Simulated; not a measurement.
Take HgSe in the zinc blende structure (space group F-43m, No. 216; a = 6.063 Å) as the base. Axes: x, y, z lie along the cube axes.

Structures relaxed with DFT with LDA, PAW potentials and a 420 eV plane-wave cutoff, no SOC.

Base:

Simulated powder pattern, Cu Kα1, λ = 1.54056 Å (kinematic, ideal powder, no thermal factors, no anomalous dispersion; the 10 strongest lines at most, above 2 %, up to 2θ = 90°):

| 2θ (°) | I/Imax (%) | hkl |
|---|---|---|
| 25.42 | 100 | (111) |
| 29.44 | 16 | (200) |
| 42.12 | 67 | (220) |
| 49.84 | 50 | (311) |
| 52.22 | 4.7 | (222) |
| 61.09 | 11 | (400) |
| 67.25 | 20 | (331) |
| 69.25 | 6.3 | (420) |
| 76.98 | 24 | (422) |
| 82.62 | 16 | (511) |

Modification: compressive biaxial strain of 3.00 % in the plane normal to [001], as in epitaxy on a mismatched substrate; the out-of-plane cell vector and the atoms relax.

Question: Predict the new powder pattern.

Answer: 
Simulated powder pattern, Cu Kα1, λ = 1.54056 Å (kinematic, ideal powder, no thermal factors, no anomalous dispersion; the 10 strongest lines at most, above 2 %, up to 2θ = 90°):

```
2θ (°)  I/Imax (%)    hkl
------  ----------  -----
25.60          100  (111)
30.37           10  (200)
41.87           46  (220)
43.49           21  (202)
48.28           18  (131)
51.14           31  (311)
66.98           14  (331)
75.35          8.4  (242)
78.72           15  (422)
85.50          7.5  (511)
```

The indices refer to the base's conventional cell; one index is shown for lines that coincide. The space group is now I-4m2 (No. 119).

Stability against distortions was not tested. The final runs are not spin-polarised.
